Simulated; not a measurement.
A periodic model of amorphous Si₄₅N₆₀:

```xyz
105
Lattice="10.6954 0.0000 0.0000 0.0000 10.6954 0.0000 0.0000 0.0000 10.6954" Properties=species:S:1:pos:R:3 pbc="T T T"
Si     3.8248     7.7985     5.6078
Si     9.6920     0.5784     0.5908
Si     0.5764     7.7405     3.0285
Si     2.2721     2.1741     0.1436
Si     6.1727     1.0221     3.4642
Si     3.1565     3.4515     7.3812
Si     1.7667     4.9692     9.6211
Si    10.2095     6.9088     8.7497
Si     5.3533     8.6274     2.9719
Si     2.7311     4.8958     5.0712
Si     9.0287     4.9819     2.1470
Si    10.6284     3.5523     1.0180
Si     2.7831     0.3096     7.6422
Si    10.6593     6.2066     5.5023
Si     5.3151     5.0881     5.9976
Si     1.5681     5.1800     3.0079
Si     4.8187     5.6769     8.7260
Si     8.3935     4.3468     5.1180
Si     2.0278     9.8948     1.2860
Si     2.3963     9.6550     4.5203
Si     9.7811     8.8047     0.5582
Si     9.2128     2.2306     3.2707
Si     6.4643     2.9181     9.3781
Si     4.6069     1.6395     1.0355
Si     0.8568     8.7805     6.7459
Si     0.3910    10.5688     9.3758
Si     1.3994     7.1409     0.6885
Si    10.0799     0.8352     5.9623
Si     4.5059     4.5518     0.4352
Si     6.1984     6.3895     2.2770
Si     5.1220     8.8734     8.2954
Si     4.6491    10.2985     5.5875
Si     4.0143     7.4578     0.1822
Si     8.2928     9.3256     8.8068
Si     0.8064     2.4797     8.4732
Si     7.9250    10.0885     2.9319
Si     7.7376     6.5369     7.1747
Si     9.2598     4.3587     9.2961
Si     4.7619     3.8242     3.1495
Si     5.8728     2.6475     5.8226
Si     8.0786     7.2267     4.0344
Si     0.3632     3.1880     5.7629
Si     7.9303     1.9987     7.3923
Si     5.7248     0.4960     9.0416
Si     8.6463     9.4909     5.9525
N      2.5641     2.0173     8.1719
N      4.7332     3.5625     6.7783
N      1.4573     3.7033     0.2784
N      3.7783     3.0041     0.4896
N      2.5981     8.4703     0.4462
N      5.6391     4.4469     9.7567
N      8.7965     9.9570     1.4269
N      0.4375    10.0632     0.3984
N      8.4716     3.8227     3.4087
N      5.1818     7.6795     1.4744
N      4.1133     9.1276     4.2157
N      7.5752     3.0885     6.0695
N     10.4359     9.8184     5.8934
N      2.0517     3.6257     6.0461
N      1.8647     6.6880     2.3135
N      5.6161     0.9931     5.1474
N      9.3072     0.0753     9.4529
N      5.6837     4.0203     4.6043
N      7.9563     6.0725     5.4595
N      6.2839     1.7475     7.9705
N      7.9905     6.3510     2.4095
N      3.9407     6.0793     5.6137
N      8.1566     8.3712     7.2224
N      1.3961     5.7878     4.6557
N      6.5801     9.6644     8.9874
N      8.8353     5.8434     8.4257
N      0.1777     7.2129     7.1141
N      6.1570    10.1307     2.7194
N      2.9612     0.7061     0.9745
N     10.5719     7.6682     1.4434
N     10.6744     2.0190     7.0591
N      7.9262     1.0746     3.3620
N      6.0635     5.9005     7.3579
N      0.3099     4.1000     8.7492
N      0.0726     4.5313     2.4322
N      5.8436     1.5094    10.4492
N     10.3527     1.9570     4.6141
N      1.5132     9.4578     3.0268
N      5.1530     2.1262     2.6202
N      4.9526     8.7768     6.5479
N     10.0325     7.1732     4.1636
N      1.3801     9.9416     8.0791
N      3.1240     4.8431     8.4370
N      4.2312    10.4355     8.4936
N     10.0240     4.5618     5.7270
N      9.3820     8.2108     9.6630
N      6.2026     7.3413     3.7470
N      8.1822     3.0344     8.8786
N      5.4150     4.8676     1.9048
N      9.9536     1.9755     1.6007
N      0.8175     1.4788     9.8868
N      3.0686     4.2708     3.4627
N      9.2525     4.4481     0.3964
N      3.0033     0.1550     5.8575
N      8.1662     9.0482     4.3276
N      3.3909     5.8236     0.1058
N      4.6813     7.4376     9.2019
N      0.8618     6.4514     9.8550
N      2.1447     8.3553     5.6507
N      8.4585     0.4952     6.5508
```

Calculation: PBE, scalar-relativistic without spin-orbit coupling (plane waves to 420 eV, PAW).

It comes from a melt-quench run on a machine-learned potential (CHGNet), relaxed afterwards by DFT. N atoms were pushed apart under 1.9 Å during the dynamics, to hinder bonds among them. It is the lowest in DFT energy of 2 quenches. It is a model cell: composition and starting density were chosen by hand, and all elements were melted together. No dispersion term was used. Its density started from a set value of 2.86 and ended at 2.86 g/cm³. The simulated quench (nominally 600 K/ps over its main leg) is rapid and tends to freeze in more defects than a deposited or slowly cooled glass has. A cell of this size samples the disorder only roughly. The volume was held where the preparation left it, at a PBE pressure of -5.7 GPa (tension). Stress components on the final sampling reach 6.4 GPa.

Cut-offs for bonds: Si-Si 2.60 Å, Si-N 2.10 Å, N-N 1.70 Å. Two cations that share two anions don't count as bonded, nor two that share one unless they lie closer than Si-Si 2.38 Å.

**Question.** Give the coordination numbers, mean bond lengths and angles.

**Answer.** 
```json
{
  "Mean coordination of Si by anions": "4.02 (44 with 4, 1 with 5)",
  "Mean coordination of N": "3.02 (1 with 2, 57 with 3, 2 with 4)",
  "Mean Si-N bond": "1.785 Å (spread 0.056 Å, 181 counted)",
  "Bond angle at Si": "mean 108.9°, spread 14.2°",
  "Bond angle at N": "mean 115.9°, spread 17.3°"
}
```

**Question.** Which atoms depart from the most common coordination of their element?

**Answer.** Si41 has 5 (N64 1.84 Å, N100 1.85 Å, N66 1.85 Å, N92 1.90 Å, N86 1.96 Å); N53 has 4 (Si26 1.79 Å, Si19 1.83 Å, Si21 1.85 Å, Si2 1.89 Å); N56 has 4 (Si20 1.82 Å, Si9 1.83 Å, Si32 1.88 Å, Si1 1.95 Å); N101 has 2 (Si29 1.72 Å, Si33 1.75 Å; Si7 at 2.18 Å just beyond).

**Question.** List the pairs of like atoms that count as bonded by the rules above.

**Answer.** There are none by these rules.
